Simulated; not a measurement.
Start of a relaxation of a bare Na wire along [111], 7 atoms a period:

```
CELL_PARAMETERS angstrom
     18.00000     0.00000     0.00000
      0.00000    17.00000     0.00000
      0.00000     0.00000     3.63731
ATOMIC_POSITIONS crystal
  Na 0.30948 0.50000 0.33333
  Na 0.40474 0.32530 0.66667
  Na 0.40474 0.67470 0.66667
  Na 0.50000 0.50000 0.00000
  Na 0.59526 0.32530 0.33333
  Na 0.59526 0.67470 0.33333
  Na 0.69052 0.50000 0.66667
```

The numbers are results of PBE (plane waves to 420 eV, PAW), not measurements. Mesh 1×1×18. No spin polarisation. Isolated but for its images some 11 Å away. An idealised model, cut from the bulk lattice. Fermi–Dirac width 0.05 eV. Atoms and the period are free.

Problem. What does it relax into, and how much energy is released?

Solution. The free energy falls by 0.046 eV a period.

```
CELL_PARAMETERS angstrom
     18.00000     0.00000     0.00000
      0.00000    17.00000     0.00000
      0.00000     0.00000     3.52308
ATOMIC_POSITIONS crystal
  Na 0.31331 0.50000 0.29122
  Na 0.40667 0.32873 0.70907
  Na 0.40667 0.67127 0.70907
  Na 0.50000 0.50000 0.00000
  Na 0.59333 0.32873 0.29093
  Na 0.59333 0.67127 0.29093
  Na 0.68669 0.50000 0.70878
```
